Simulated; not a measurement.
**SiC: response to strain**

Consider SiC in the zinc blende structure (space group F-43m, No. 216; a = 4.380 Å). Axes: x, y, z lie along the cube axes.

Strains are applied to the cell and any free atomic positions relax.

Calculations: PBE/PAW, spin-orbit coupling left out.

```tsv
uniaxial strain ε_zz (%)	band gap (eV)
-3	1.03
-2.5	1.09
-2	1.15
-1.5	?
-1	1.26
-0.5	1.32
0	1.37
```

Problem. Fit E_g = E₀ + Dε (ε in %) to the rows shown and predict the withheld row.

Solution. Least squares on the printed values gives E₀ = 1.37 eV, D = 114 meV per % of strain (largest residual 0.00 eV); this predicts 1.20 eV, and the run gives 1.20 eV, in agreement.

No phonon test of stability was made.
